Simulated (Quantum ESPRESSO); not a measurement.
A user runs Quantum ESPRESSO on TmTl (Pm-3m, 2 atoms in the cell) and asks whether the run is sound. The aim is a self-consistent single point with DFT, PBEsol, plane waves, SSSP 1.1.2 efficiency (PBE) pseudopotentials.

Cell that was meant: a = 3.6270 Å, b = 3.6270 Å, c = 3.6270 Å, α = 90.00°, β = 90.00°, γ = 90.00°.

Part of the input:

```fortran
   1.0000000000     0.0000000000     0.0000000000
   0.0000000000     1.0000000000     0.0000000000
   0.0000000000     0.0000000000     1.0000000000
ATOMIC_POSITIONS crystal
Tm    0.5000000000    0.5000000000    0.5000000000
Tl    0.0000000000    0.0000000000    0.0000000000
K_POINTS automatic
```

Output (repeated stretches shortened):

```
     Message from routine setup:
     using ibrav=0 with symmetry is DISCOURAGED, use correct ibrav instead
     G-vector sticks info
   [... lines left out ...]
        k(    2) = (   0.0000000   0.0000000   0.1111111), wk =   0.0082305
        k(    3) = (   0.0000000   0.0000000   0.2222222), wk =   0.0082305
   [... 32 lines left out ...]

     Dense  grid:    43507 G-vectors     FFT dimensions: (  45,  45,  45)

     Smooth grid:    15419 G-vectors     FFT dimensions: (  32,  32,  32)

     Initial potential from superposition of free atoms

     starting charge      35.9908, renormalised to      36.0000

     negative rho (up, down):  2.421E-02 2.426E-02
     Self-consistent Calculation

     iteration #  1     ecut=    50.00 Ry     beta= 0.40

     negative rho (up, down):  2.435E-02 2.437E-02

     total energy              =   -1081.02565597 Ry
     estimated scf accuracy    <       1.76721565 Ry

     total magnetization       =     0.11 Bohr mag/cell
     absolute magnetization    =     0.12 Bohr mag/cell

     iteration #  2     ecut=    50.00 Ry     beta= 0.40

     negative rho (up, down):  2.440E-02 2.441E-02

     total energy              =   -1076.89849933 Ry
     estimated scf accuracy    <      76.94962195 Ry

   [... lines left out ...]

     negative rho (up, down):  2.536E-02 2.536E-02

     total energy              =   -1082.44907726 Ry
     estimated scf accuracy    <          1.4E-10 Ry

     total magnetization       =     1.31 Bohr mag/cell
     absolute magnetization    =     1.31 Bohr mag/cell

     iteration # 19     ecut=    50.00 Ry     beta= 0.40

     negative rho (up, down):  2.536E-02 2.536E-02

     Magnetic moment per site  (integrated on atomic sphere of radius R)
     atom   1 (R=0.357)  charge= 21.2046  magn=  1.2849
     atom   2 (R=0.357)  charge= 11.6514  magn=  0.0054
     End of self-consistent calculation

     the Fermi energy is    15.5556 ev

!    total energy              =   -1082.44907726 Ry
     estimated scf accuracy    <          4.9E-11 Ry
     smearing contrib. (-TS)   =      -0.00484045 Ry
     internal energy E=F+TS    =   -1082.44423682 Ry

     total magnetization       =     1.31 Bohr mag/cell
     absolute magnetization    =     1.31 Bohr mag/cell

     convergence has been achieved in  19 iterations

     negative rho (up, down):  2.536E-02 2.536E-02

     Forces acting on atoms (cartesian axes, Ry/au):

     atom    1 type  1   force =     0.00000000    0.00000000    0.00000000
     atom    2 type  2   force =     0.00000000    0.00000000    0.00000000

     Total force =     0.000000     Total SCF correction =     0.000000

     negative rho (up, down):  2.536E-02 2.536E-02
          total   stress  (Ry/bohr**3)                   (kbar)     P=       63.02
   0.00042841   0.00000000   0.00000000           63.02        0.00        0.00
   0.00000000   0.00042841   0.00000000            0.00       63.02        0.00
   0.00000000   0.00000000   0.00042841            0.00        0.00       63.02

   JOB DONE.
```

**Question.** Is anything amiss in this input, and did it matter?

**Answer.** The results can be used. Nothing is amiss with the coordinates. The positions were meant as Cartesian numbers in units of alat and stand under a crystal card, but in this cubic cell, whose vectors are one alat long along x, y and z, both cards give the same atomic sites. In a cell of another shape the same swap can misplace atoms. The run converged in 19 iterations, and against the input with the alat card the free energy stays essentially unchanged (within 1 meV/atom), the pressure stays at 6.30 GPa and the size of the net moment stays at 0.66 μB/atom.

The equivalent input with the alat card differs in this line (no fix is needed here):
```diff
-ATOMIC_POSITIONS crystal
+ATOMIC_POSITIONS alat
```

With that input, the run converged in 19 iterations: free energy E − TS -14727.4700 eV; Fermi level (on the code's own zero) 15.56 eV; pressure 6.30 GPa; size of the cell's spin moment 1.31 μB; site moments (μB, in the program's spheres or projections) Tm 1.28, Tl 0.01 (DFT, PBEsol, plane waves, SSSP 1.1.2 efficiency (PBE) pseudopotentials).

On both inputs: the starting cell comes from a database of computed structures (which also holds hypothetical and non-ambient phases and stackings), without a prior relaxation at this level. Its lattice was rescaled by a random factor within 2.5 % of one. With one magnetic atom in the cell only a parallel order is possible. With U or open f shells several self-consistent states can exist. The f electrons are in the valence without U or exact exchange, which can misplace them near the Fermi level. Spin-orbit terms, which matter for f shells, are left out. With a pressure of about 6 GPa the cell is away from its equilibrium volume at this level.
